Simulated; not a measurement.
Take Co₂C (space group Pnnm, No. 58; a = 4.301 Å, b = 4.314 Å, c = 2.840 Å; non-magnetic) as the base.

Method: PBEsol (PAW, without spin-orbit coupling), earlier PAW set.

One change was made to it. Results:

The volume per atom falls by 0.02 Å³ (8.78 Å³ → 8.76 Å³); the band gap remains zero.

Question: Which change produced these results?
(A) pressure 10 GPa
(B) pressure 5 GPa
(C) pressure 0.7 GPa
(D) pressure 7.5 GPa
(E) pressure −2 GPa

Answer: C, pressure 0.7 GPa. For comparison, the volume per atom in the other runs: pressure 10 GPa gives 8.50 Å³; pressure 5 GPa gives 8.64 Å³; pressure −2 GPa gives 8.84 Å³; pressure 7.5 GPa gives 8.57 Å³.

Load acts through the strain it causes; cell and atoms are relaxed under it. No phonon test of stability was made. No other phases were tried under pressure. Starting moments died away, wholly or in part, for the base; another magnetic solution may exist. All final runs are without spin polarisation.
